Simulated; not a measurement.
The reference is CdTe in the zinc blende structure (space group F-43m, No. 216).

```
CdTe
1.0
    0.00000     3.30901     3.30901
    3.30901     0.00000     3.30901
    3.30901     3.30901     0.00000
Cd Te
1 1
Direct
  0.00000   0.00000   0.00000
  0.25000   0.25000   0.25000
```

Cartesian axes are those of the cell as printed.

The values are results of PBE (plane waves to 420 eV, PAW, no spin-orbit coupling), not measurements.

Strains are applied to the cell and any free atomic positions relax; under biaxial strain the out-of-plane vector relaxes too.

One change was made to it. Results:

```tsv
quantity	base	after
energy relative to the base (free energy F)	0 meV/atom	+9.6 meV/atom
valley order (the lowest conduction-band minima on the path, energy above the VBM, named in the base's zone)	Γ 0.59 eV; L along ⟨111⟩ 1.76 eV	Γ 0.58 eV; L along [1-11] 1.61 eV; L along [111] 2.02 eV
valence-band top at Γ (three highest levels, from the VBM)	0.00, 0.00, 0.00 eV	0.00, 0.00, -0.25 eV
```

Problem. Which change produced these results?
A) biaxial strain −2.50 %, plane normal [111], relaxed out of plane
B) biaxial strain −0.42 %, plane normal [111], relaxed out of plane
C) biaxial strain −2.08 %, plane normal [111], relaxed out of plane

Solution. A, biaxial strain −2.50 %, plane normal [111], relaxed out of plane. For comparison, the valley order in the other runs: biaxial strain −2.08 %, plane normal [111], relaxed out of plane gives Γ 0.59 eV; L along [1-11] 1.64 eV; L along [111] 1.97 eV; biaxial strain −0.42 %, plane normal [111], relaxed out of plane gives Γ 0.59 eV; L along [1-11] 1.74 eV; L along [111] 1.80 eV.

With Te present, leaving out spin-orbit coupling can change the band edges. The levels and masses belong to the bands next to the band gap. No phonon test of stability was made.

The program is an electronic-structure code.
